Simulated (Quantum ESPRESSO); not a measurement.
**Convergence tests of several settings on the (110) slab of WC (cut from a parent of space group no. 187; 6 atoms in the cell)**

```yaml
crystal:
  lattice:
    - [5.06547, 0.00000, 0.00000]
    - [0.00000, 2.85420, 0.00000]
    - [0.00000, 0.00000, 16.92449]
  atoms:
    - { symbol: W, position: [0.00000, 0.00000, 0.41360] }
    - { symbol: C, position: [0.33333, 0.50000, 0.41360] }
    - { symbol: W, position: [0.50000, 0.00000, 0.50000] }
    - { symbol: C, position: [0.83333, 0.50000, 0.50000] }
    - { symbol: W, position: [0.00000, 0.00000, 0.58640] }
    - { symbol: C, position: [0.33333, 0.50000, 0.58640] }
```

Base method: LDA (PZ), GBRV 1.5 ultrasoft (LDA) pseudopotentials (plane waves; Quantum ESPRESSO).

Base settings: ecutwfc = 40 Ry; ecutrho = 320 Ry; occupations = smearing; smearing = gaussian; degauss = 0.0073499 Ry; mixing_mode = local-TF; potentials = {W: w_lda_v1.2.uspp.F.UPF, C: c_lda_v1.2.uspp.F.UPF}; K_POINTS = automatic 3 5 1 0 0 0; conv_thr = 1e-11 Ry; mixing_beta = 0.3.

The count of work is k-points × plane waves × bands × iterations; it is no time. Core times come from one kind of shared machine, to one figure; runs under 30 s give none.

**The vacuum**

The 5 and 20 Å cells have their two in-plane axes swapped, and K_POINTS with them (5 3 1 for 3 5 1), so the mesh is the same. Force vectors can't be compared component by component between the two settings of the axes, and are left out.

Only quantities that move along the ladder and can be compared are tabulated.

```csv
vacuum between outermost atoms (Å),free energy less the last step's (meV/atom)
3.0,-325.42
5.0,-17.56
14.0,0.08
20.0,0.00
```

Smallest vacuum between outermost atoms (Å) that holds the free energy within 1 meV/atom of the last step, with all finer ones: 14.0; the step before is off by 18 meV/atom.

**The k-point mesh**

Only quantities that move along the ladder and can be compared are tabulated.

```csv
K_POINTS,free energy less the last step's (meV/atom),largest difference of a force vector from the last step's (eV/Å),count of work / last,core time / last (rough)
automatic 2 2 1 0 0 0,68.13,0.945,0.18,0.5
automatic 2 4 1 0 0 0,-28.19,0.350,0.24,0.6
automatic 3 5 1 0 0 0,5.86,0.199,0.25,0.6
automatic 7 11 1 0 0 0,0.00,0.000,1.0,1
```

Coarsest K_POINTS that holds the forces within 0.02 eV/Å: not settled: the last two steps still differ by 0.20 eV/Å, over half the tolerance, so the ladder does not show it.

Coarsest K_POINTS that holds the free energy within 5 meV/atom: not settled: the last two steps still differ by 5.9 meV/atom, over half the tolerance, so the ladder does not show it.

**The plane-wave cutoff**

Moved along: ecutrho.

The mesh stays at the base's, so the ladder's end is converged at best in this setting alone.

Only quantities that move along the ladder and can be compared are tabulated.

| ecutwfc | free energy less the last step's (meV/atom) | largest difference of a force vector from the last step's (eV/Å) | count of work / last | core time / last (rough) |
|---|---|---|---|---|
| 20 Ry | 861.93 | 0.175 | 0.27 | 0.2 |
| 28 Ry | 103.44 | 0.017 | 0.45 | 0.4 |
| 40 Ry | 35.40 | 0.010 | 0.74 | 0.7 |
| 48 Ry | 0.00 | 0.000 | 1.0 | 1 |

Coarsest ecutwfc that holds the free energy within 5 meV/atom: not settled: the last two steps still differ by 35 meV/atom, over half the tolerance, so the ladder does not show it.

Coarsest ecutwfc that holds the forces within 0.02 eV/Å: not settled: the last two steps still differ by 0.010 eV/Å, over half the tolerance, so the ladder does not show it.

On the base run: the starting cell has typed, rounded lattice constants, without a prior relaxation at this level. The slab is cut from that crystal, and its faces are unrelaxed. Its lattice was rescaled by up to half a per cent. Spin polarisation is off. In the base run, forces exceed 1 eV/Å. Without a gap this mesh is coarse (it stands for a supercell whose shortest in-plane vector is 14 Å).
